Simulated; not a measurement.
BaSnO3 (Pm-3m), PBEsol, rigid bands run with an electronic-structure code: band gap 0.86 eV, N_c = 1.75e18 cm⁻³ and N_v = 4.06e20 cm⁻³ at 300 K, conductivity masses of 0.169 mₑ (electrons) and 1.91 mₑ (holes). Take k_BT = 0.02585 eV.

What thermal injection velocity √(2k_BT/πm) limits a ballistic channel?

1.31e7 cm/s for electrons and 3.89e6 cm/s for holes, a ratio of √(m_h/m_e) = 3.36, for dilute carriers.

A film of it is 5 nm thick. Estimate the confinement energies in an infinite well.

ħ²π²/(2m t²) = 0.376 eV·nm²/(m/mₑ × t²) gives 89.0 meV for electrons and 7.87 meV for holes, so the gap would widen to about 0.96 eV. Finite barriers and nonparabolic bands lower this, and with several valleys or bands the heaviest mass along the normal sets the lowest level, not this average.

Find the intrinsic carrier density and the intrinsic Fermi level.

n_i = √(N_c N_v) exp(−E_g/2k_BT) = 2.67e19 × exp(−16.63) = 1.6e12 cm⁻³. The level lies (k_BT/2) ln(N_v/N_c) = 70 meV from mid-gap (positive towards the conduction band). Each 0.1 eV added to the gap lowers n_i by a factor of 6.9.

Rigid, parabolic bands with the computed gap. PBEsol puts this gap far too low, so the real n_i is many orders of magnitude smaller. The masses take one relaxation time for all states. Spin-orbit coupling is left out; where it splits the top of the valence band, N_v and the p-type Seebeck coefficient come out somewhat high without it.
